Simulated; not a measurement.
Start of a relaxation of (SiC)7/(AlN)7 wurtzite (11-20) superlattice on AlN (SiC held in this type, which need not be the stable form):

```
CELL_PARAMETERS angstrom
      5.42176     0.00000     0.00000
      0.00000     5.01815     0.00000
      0.00000     0.00000    21.75992
ATOMIC_POSITIONS crystal
  Si 0.00000 0.00000 0.00000
  C  0.00000 0.37600 0.00000
  Si 0.66667 0.50000 0.00000
  C  0.66667 0.87600 0.00000
  Si 0.50000 0.00000 0.07093
  C  0.50000 0.37600 0.07093
  Si 0.16667 0.50000 0.07093
  C  0.16667 0.87600 0.07093
  Si 0.00000 0.00000 0.14186
  C  0.00000 0.37600 0.14186
  Si 0.66667 0.50000 0.14186
  C  0.66667 0.87600 0.14186
  Si 0.50000 0.00000 0.21279
  C  0.50000 0.37600 0.21279
  Si 0.16667 0.50000 0.21279
  C  0.16667 0.87600 0.21279
  Si 0.00000 0.00000 0.28372
  C  0.00000 0.37600 0.28372
  Si 0.66667 0.50000 0.28372
  C  0.66667 0.87600 0.28372
  Si 0.50000 0.00000 0.35465
  C  0.50000 0.37600 0.35465
  Si 0.16667 0.50000 0.35465
  C  0.16667 0.87600 0.35465
  Si 0.00000 0.00000 0.42558
  C  0.00000 0.37600 0.42558
  Si 0.66667 0.50000 0.42558
  C  0.66667 0.87600 0.42558
  Al 0.50000 0.00000 0.49701
  N  0.50000 0.37600 0.49701
  Al 0.16667 0.50000 0.49701
  N  0.16667 0.87600 0.49701
  Al 0.00000 0.00000 0.56894
  N  0.00000 0.37600 0.56894
  Al 0.66667 0.50000 0.56894
  N  0.66667 0.87600 0.56894
  Al 0.50000 0.00000 0.64087
  N  0.50000 0.37600 0.64087
  Al 0.16667 0.50000 0.64087
  N  0.16667 0.87600 0.64087
  Al 0.00000 0.00000 0.71279
  N  0.00000 0.37600 0.71279
  Al 0.66667 0.50000 0.71279
  N  0.66667 0.87600 0.71279
  Al 0.50000 0.00000 0.78472
  N  0.50000 0.37600 0.78472
  Al 0.16667 0.50000 0.78472
  N  0.16667 0.87600 0.78472
  Al 0.00000 0.00000 0.85665
  N  0.00000 0.37600 0.85665
  Al 0.66667 0.50000 0.85665
  N  0.66667 0.87600 0.85665
  Al 0.50000 0.00000 0.92857
  N  0.50000 0.37600 0.92857
  Al 0.16667 0.50000 0.92857
  N  0.16667 0.87600 0.92857
```

Calculation: PBE (plane waves to 420 eV, PAW). Scalar-relativistic, without spin–orbit coupling. Its k-point mesh 5×5×1, Fermi–Dirac width 0.01 eV.

Held fixed: cell quantities a, b, angles; free forces relaxed under 0.02 eV/Å.

Question: What does it relax into, and how much energy is released?

Answer: The energy falls by 0.517 eV, and the end has space group Pmc2_1, which the start had and the run cannot lower.

```
CELL_PARAMETERS angstrom
      5.42176     0.00000     0.00000
      0.00000     5.01815     0.00000
      0.00000     0.00000    21.75594
ATOMIC_POSITIONS crystal
  Si 0.99908 0.99315 0.00054
  C  0.99138 0.36471 0.00139
  Si 0.66758 0.49315 0.00054
  C  0.67528 0.86471 0.00139
  Si 0.50335 0.98852 0.07088
  C  0.49533 0.36648 0.07022
  Si 0.16331 0.48852 0.07088
  C  0.17133 0.86648 0.07022
  Si 0.00107 0.98968 0.14166
  C  0.99773 0.36734 0.14209
  Si 0.66560 0.48968 0.14166
  C  0.66893 0.86734 0.14209
  Si 0.50099 0.98943 0.21279
  C  0.49775 0.36710 0.21279
  Si 0.16568 0.48943 0.21279
  C  0.16892 0.86710 0.21279
  Si 0.00107 0.98968 0.28392
  C  0.99773 0.36734 0.28350
  Si 0.66560 0.48968 0.28392
  C  0.66893 0.86734 0.28350
  Si 0.50335 0.98852 0.35470
  C  0.49533 0.36648 0.35537
  Si 0.16331 0.48852 0.35470
  C  0.17133 0.86648 0.35537
  Si 0.99908 0.99315 0.42505
  C  0.99138 0.36471 0.42419
  Si 0.66758 0.49315 0.42505
  C  0.67528 0.86471 0.42419
  Al 0.49983 0.00266 0.49641
  N  0.50719 0.38826 0.49550
  Al 0.16684 0.50266 0.49641
  N  0.15947 0.88826 0.49550
  Al 0.99628 0.00813 0.56871
  N  0.00338 0.38891 0.56949
  Al 0.67039 0.50813 0.56871
  N  0.66329 0.88891 0.56949
  Al 0.49857 0.00790 0.64101
  N  0.50144 0.38936 0.64055
  Al 0.16809 0.50790 0.64101
  N  0.16523 0.88936 0.64055
  Al 0.99904 0.00786 0.71279
  N  0.00106 0.38941 0.71279
  Al 0.66763 0.50786 0.71279
  N  0.66561 0.88941 0.71279
  Al 0.49857 0.00790 0.78458
  N  0.50144 0.38936 0.78503
  Al 0.16809 0.50790 0.78458
  N  0.16523 0.88936 0.78503
  Al 0.99628 0.00813 0.85687
  N  0.00338 0.38891 0.85610
  Al 0.67039 0.50813 0.85687
  N  0.66329 0.88891 0.85610
  Al 0.49983 0.00266 0.92917
  N  0.50719 0.38826 0.93008
  Al 0.16684 0.50266 0.92917
  N  0.15947 0.88826 0.93008
```
